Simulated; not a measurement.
## What W on a Ta site does to TaSi2

Take an 18-atom supercell of TaSi2 (space group P6_222, No. 180; a = 4.804 Å, c = 6.604 Å) at its relaxed geometry as the base.

It is then changed as follows: a neutral W on a Ta site, atoms relaxed at fixed cell, starting from a slightly rattled geometry.

Level of theory: PBE, PAW, cutoff 420 eV, no SOC, earlier PAW set. Γ-centred 4×7×5 mesh, Fermi–Dirac width 0.05 eV.

```json
{
  "pressure": "-2.2 GPa (base 0.0 GPa)",
  "largest_displacement_of_a_host_atom_from_its_site_in_the_perfect_cell": "0.03 Å",
  "mean_distance_from_the_defect_site_to_its_nearest_host_atoms": "2.60 Å (base 2.62 Å)"
}
```

Final structure:

```yaml
crystal:
  lattice:
    - [7.20583, -4.16029, 0.00000]
    - [2.40194, 4.16029, 0.00000]
    - [0.00000, 0.00000, 6.60424]
  atoms:
    - { symbol: W, position: [0.24955, 0.24814, 0.99860] }
    - { symbol: Ta, position: [0.74951, 0.74806, 0.99885] }
    - { symbol: Ta, position: [0.99984, 0.50023, 0.33232] }
    - { symbol: Ta, position: [0.49914, 0.99601, 0.33239] }
    - { symbol: Ta, position: [0.74949, 0.24810, 0.66657] }
    - { symbol: Ta, position: [0.24955, 0.74808, 0.66289] }
    - { symbol: Si, position: [0.92114, 0.23792, 0.99943] }
    - { symbol: Si, position: [0.41799, 0.73809, 0.99773] }
    - { symbol: Si, position: [0.34024, 0.49603, 0.32891] }
    - { symbol: Si, position: [0.84071, 0.99852, 0.33261] }
    - { symbol: Si, position: [0.92103, 0.76030, 0.66620] }
    - { symbol: Si, position: [0.41811, 0.25961, 0.66693] }
    - { symbol: Si, position: [0.08114, 0.75806, 0.99772] }
    - { symbol: Si, position: [0.57787, 0.25818, 0.99947] }
    - { symbol: Si, position: [0.65828, 0.49774, 0.33261] }
    - { symbol: Si, position: [0.15881, 0.00017, 0.32894] }
    - { symbol: Si, position: [0.08076, 0.23654, 0.66700] }
    - { symbol: Si, position: [0.57804, 0.73578, 0.66611] }
```

The cell is small, so the values are those of an ordered compound at a high defect concentration; dilute-limit values will differ. The final runs are not spin-polarised. The cell with W (Ta5WSi12) has an odd electron count; the 18-atom TaSi2 cell has an even one. The defect cell is not spin-polarised.
